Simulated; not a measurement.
```xyz
20
Lattice="4.0246 0.0000 0.0000 0.0000 4.0246 0.0000 0.0000 0.0000 16.1903" Properties=species:S:1:pos:R:3 pbc="T T T"
Sr     0.0000     0.0000     0.0312
O      2.0123     2.0123    -0.0021
Ti     2.0123     2.0123     1.9261
O      2.0123     0.0000     1.9307
O      0.0000     2.0123     1.9307
Sr     0.0000     0.0000     3.8776
O      2.0123     2.0123     3.8776
Ti     2.0123     2.0123     5.8290
O      2.0123     0.0000     5.8244
O      0.0000     2.0123     5.8244
Sr     0.0000     0.0000     7.7239
O      2.0123     2.0123     7.7572
Hf     2.0123     2.0123     9.8760
O      2.0123     0.0000     9.8726
O      0.0000     2.0123     9.8726
Sr     0.0000     0.0000    11.9727
O      2.0123     2.0123    11.9727
Hf     2.0123     2.0123    14.0694
O      2.0123     0.0000    14.0728
O      0.0000     2.0123    14.0728
```

Method: PBE (plane waves to 420 eV, PAW). Scalar-relativistic, without spin–orbit coupling; the runs are not spin-polarised; PBE gaps are too small against experiment. Its k-point mesh 6×6×2, Fermi–Dirac width 0.01 eV.

### Question
This cell holds two materials in layers. Name them, and give its gap.

### Answer
A (001) superlattice of 2 unit cells of SrTiO3 and 2 of SrHfO3 (both in the cubic perovskite type), in-plane lattice that of KTaO3; the cell holds Sr4O12Ti2Hf2 (SrHfO3 held in this type, which need not be the stable form; untilted and non-polar, as the cell's symmetry holds it, where a distortion can lie lower).
- strain of bulk SrTiO3 held on this lattice, in plane and along the normal = +2.24 %, then -1.30 %
- strain of bulk SrHfO3 held on this lattice, in plane and along the normal = -3.03 %, then +1.45 %
- PBE gap of the superlattice over the mesh and listed points off it = 1.85 eV
